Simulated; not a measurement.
Consider Pt in the fcc (Cu type) structure (space group Fm-3m, No. 225; a = 3.972 Å; relaxed with 0.1 eV smearing). Axes: x, y, z lie along the cube axes.

Modification: biaxial strain +1.78 %, plane normal [001], relaxed out of plane (Cartesian); in-plane vectors clamped, the third vector and the atoms free.

Levels (PAW, earlier PAW set): PBE (420 eV, no spin-orbit coupling); r2SCAN (500 eV, scalar-relativistic without spin-orbit coupling).

The geometry is relaxed with PBE.

```
Item            Result
------------  --------
PBE pressure  -2.1 GPa
```

With r2SCAN at the same geometry, the pressure falls by 5.7 GPa to -7.8 GPa.

Single points use the geometry relaxed with PBE. Their cutoffs differ, which shifts pressures a little. Whether these cells are dynamically stable was not tested. All final runs are without spin polarisation.
